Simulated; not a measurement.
```yaml
crystal:
  lattice:
    - [0.00000, 5.40429, 5.40429]
    - [5.40429, 0.00000, 5.40429]
    - [5.42667, 5.42667, -0.02238]
  atoms:
    - { symbol: Ga, position: [0.00068, 0.00068, 0.99795] }
    - { symbol: Ga, position: [0.99861, 0.99861, 0.49946] }
    - { symbol: B, position: [0.00978, 0.49720, 0.99582] }
    - { symbol: Ga, position: [0.99861, 0.50332, 0.49946] }
    - { symbol: B, position: [0.49720, 0.00978, 0.99582] }
    - { symbol: Ga, position: [0.50332, 0.99861, 0.49946] }
    - { symbol: B, position: [0.49720, 0.49720, 0.99582] }
    - { symbol: Ga, position: [0.50031, 0.50031, 0.49908] }
    - { symbol: As, position: [0.14385, 0.14385, 0.10539] }
    - { symbol: As, position: [0.12600, 0.12600, 0.62199] }
    - { symbol: As, position: [0.14385, 0.60691, 0.10539] }
    - { symbol: As, position: [0.11511, 0.61275, 0.65939] }
    - { symbol: As, position: [0.60691, 0.14385, 0.10539] }
    - { symbol: As, position: [0.61275, 0.11511, 0.65939] }
    - { symbol: As, position: [0.63306, 0.63306, 0.10081] }
    - { symbol: As, position: [0.61275, 0.61275, 0.65939] }
```

The mixing enthalpy is taken against the end members in the zinc blende type, relaxed in the same cell and mesh.

Level of theory: PBE (plane waves to 420 eV, PAW). Scalar-relativistic, without spin–orbit coupling; PBE gaps are too small against experiment. Its k-point mesh 4×4×4, Fermi–Dirac width 0.01 eV.

Question: Give the composition and order of this alloy cell, and its volume, bond lengths, mixing enthalpy and gap.

Answer: A 16-atom cell of (Ga,B)As started in the zinc blende structure, site fractions Ga 0.625, B 0.375, short-range order -0.07 among the nearest mixed sites (0 is random, a negative value favours unlike neighbours), space group R3m at the end, an ordered arrangement that its symmetry holds.
* **volume per atom**: 19.85 Å³
* **As–Ga bonds (within 1.22 times the sum of covalent radii)**: 2.426 Å on average, from 2.356 to 2.501 (20)
* **As–B bonds (within 1.22 times the sum of covalent radii)**: 2.222 Å on average, from 2.113 to 2.356 (12)
* **mixing enthalpy per site of the mixed sublattice**: 388 meV
* **departure of the mean lattice parameter from Vegard's line**: +0.4 %
* **PBE gap over the mesh and listed points off it**: 0.07 eV
